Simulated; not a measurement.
## ZrCl2 (R3m, No. 160): lattice parameter a by level of theory

No measured value is used here.

| level (code) | value (Å) |
|---|---|
| LDA | 3.334 |
| PBE | 3.413 |
| PBE-D3(BJ) | 3.374 |
| r²SCAN | 3.405 |
| HSE06 | ___ |

**Question.** Complete the blanks.

**Answer.** 
- HSE06, value (Å): 3.387

K meshes differ between the levels. The program's density-functional and Hartree–Fock values are scalar-relativistic unless marked +SOC, with PAW data made under PBE.
